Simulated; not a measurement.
Several settings converged on a (001) slab of FeS (cut from a parent of space group no. 129; 8 atoms in the cell)

```yaml
crystal:
  lattice:
    - [3.57449, 0.00000, 0.00000]
    - [0.00000, 3.57449, 0.00000]
    - [0.00000, 0.00000, 21.67531]
  atoms:
    - { symbol: Fe, position: [0.50000, 0.50000, 0.37908] }
    - { symbol: Fe, position: [0.00000, 0.00000, 0.37908] }
    - { symbol: S, position: [0.50000, 0.00000, 0.43521] }
    - { symbol: S, position: [0.00000, 0.50000, 0.32295] }
    - { symbol: Fe, position: [0.50000, 0.50000, 0.62092] }
    - { symbol: Fe, position: [0.00000, 0.00000, 0.62092] }
    - { symbol: S, position: [0.50000, 0.00000, 0.67705] }
    - { symbol: S, position: [0.00000, 0.50000, 0.56479] }
```

Base method: LDA (PW92), default PAW files made with PBE (plane waves).

Base settings: basis.ecutwfc = 420 eV; kpoints.mp_grid.grid = 8 8 1; hamiltonian.xc = lda; hamiltonian.pseudopotentials = {kind: paw} (the program's default PAW files); scf.occupations.method = gaussian; scf.occupations.width = 0.1 eV.

The count of work is k-points × plane waves × bands × iterations; it is no time. 

**The vacuum**

The mesh stays at the base's, so the ladder's end is converged at best in this setting alone.

Only quantities that move along the ladder and can be compared are tabulated.

| vacuum between outermost atoms (Å) | free energy less the last step's (meV/atom) | largest difference of a force vector from the last step's (eV/Å) | count of work / last |
|---|---|---|---|
| 3.0 | -18.51 | 0.113 | 0.28 |
| 4.0 | -4.82 | 0.047 | 0.31 |
| 5.0 | -0.88 | 0.009 | 0.33 |
| 6.0 | -0.13 | 0.001 | 0.36 |
| 7.0 | -0.01 | 0.001 | 0.39 |
| 8.0 | 0.01 | 0.001 | 0.42 |
| 10.0 | 0.02 | 0.002 | 0.47 |
| 12.0 | 0.00 | 0.002 | 0.52 |
| 14.0 | 0.01 | 0.001 | 0.65 |
| 17.0 | 0.01 | 0.001 | 0.65 |
| 20.0 | 0.00 | 0.002 | 0.73 |
| 25.0 | -0.01 | 0.003 | 0.87 |
| 30.0 | 0.00 | 0.000 | 1.0 |

Smallest vacuum between outermost atoms (Å) that holds the free energy within 1 meV/atom of the last step, with all finer ones: 5.0, at 0.33 of the last step's count of work; the step before is off by 4.8 meV/atom.

Smallest vacuum between outermost atoms (Å) that holds the forces within 0.02 eV/Å of the last step, with all finer ones: 5.0, at 0.33 of the last step's count of work; the step before is off by 0.047 eV/Å.

**The k-point mesh**

Only quantities that move along the ladder and can be compared are tabulated.

```csv
kpoints.mp_grid.grid,free energy less the last step's (meV/atom),largest difference of a force vector from the last step's (eV/Å),count of work / last
2 2 1,-65.38,0.588,0.033
3 3 1,25.72,0.050,0.038
4 4 1,-19.83,0.136,0.075
5 5 1,4.47,0.038,0.066
6 6 1,0.05,0.010,0.11
7 7 1,-1.90,0.035,0.13
8 8 1,0.98,0.020,0.19
9 9 1,-0.08,0.010,0.19
11 11 1,0.37,0.004,0.23
13 13 1,0.07,0.001,0.35
15 15 1,-0.11,0.002,0.40
17 17 1,0.01,0.000,0.49
20 20 1,0.01,0.001,0.73
24 24 1,0.00,0.000,1.0
```

Coarsest kpoints.mp_grid.grid that holds the free energy within 0.5 meV/atom of the last step, with all finer ones: 9 9 1, at 0.19 of the last step's count of work; the step before is off by 0.98 meV/atom.

Coarsest kpoints.mp_grid.grid that holds the forces within 0.005 eV/Å of the last step, with all finer ones: 11 11 1, at 0.23 of the last step's count of work; the step before is off by 0.010 eV/Å.

**The plane-wave cutoff**

The mesh stays at the base's, so the ladder's end is converged at best in this setting alone.

Only quantities that move along the ladder and can be compared are tabulated.

| basis.ecutwfc | free energy less the last step's (meV/atom) | largest difference of a force vector from the last step's (eV/Å) | count of work / last |
|---|---|---|---|
| 210 eV | 6017.11 | 0.155 | 0.20 |
| 250 eV | 1626.56 | 0.186 | 0.21 |
| 295 eV | 306.57 | 0.220 | 0.26 |
| 355 eV | 22.51 | 0.042 | 0.28 |
| 420 eV | 1.79 | 0.003 | 0.40 |
| 505 eV | 0.88 | 0.001 | 0.47 |
| 630 eV | 0.31 | 0.001 | 0.75 |
| 840 eV | 0.00 | 0.000 | 1.0 |

Coarsest basis.ecutwfc that holds the free energy within 5 meV/atom of the last step, with all finer ones: 420 eV, at 0.40 of the last step's count of work; the step before is off by 23 meV/atom.

Coarsest basis.ecutwfc that holds the forces within 0.01 eV/Å of the last step, with all finer ones: 420 eV, at 0.40 of the last step's count of work; the step before is off by 0.042 eV/Å.

On the base run: the starting cell comes from a database of computed structures (which also holds hypothetical and non-ambient phases and stackings), without a prior relaxation at this level. The slab is cut from that crystal, and its faces are unrelaxed. Its lattice was rescaled by up to half a per cent. Spin polarisation is off, so a magnetic state, if there is one, cannot be reached.

Keys are those of the program.
